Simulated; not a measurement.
A structure of CaF2-ML on SnS2 (SnS2 octahedral (1T); CaF2-ML a predicted or substrate-bound sheet, here free; layers strained to one cell) off equilibrium:

```xyz
6
Lattice="3.6643 0.0000 0.0000 -1.8321 3.1734 0.0000 0.0000 0.0000 25.9600" Properties=species:S:1:pos:R:3 pbc="T T T"
S      1.8321     1.0578     9.0000
Sn     0.0000     0.0000    10.4800
S      0.0000     2.1156    11.9600
F      0.0000     2.1156    15.0600
Ca     0.0000     0.0000    16.0100
F      1.8321     1.0578    16.9600
```

Method: PBE+D3(BJ) (plane waves to 420 eV, PAW). Spin–orbit coupling is left out. Its k-point mesh 9×9×1, Fermi–Dirac width 0.01 eV. A dipole correction is on.

### Question
What forces act on the atoms (eV/Å, in the order given)?

### Answer
| atom | Fx | Fy | Fz |
|---|---|---|---|
| S1 | 0.000 | 0.000 | -0.047 |
| Sn2 | 0.000 | 0.000 | -0.027 |
| S3 | 0.000 | 0.000 | -0.013 |
| F4 | 0.000 | 0.000 | 0.264 |
| Ca5 | 0.000 | 0.000 | -0.050 |
| F6 | 0.000 | 0.000 | -0.128 |
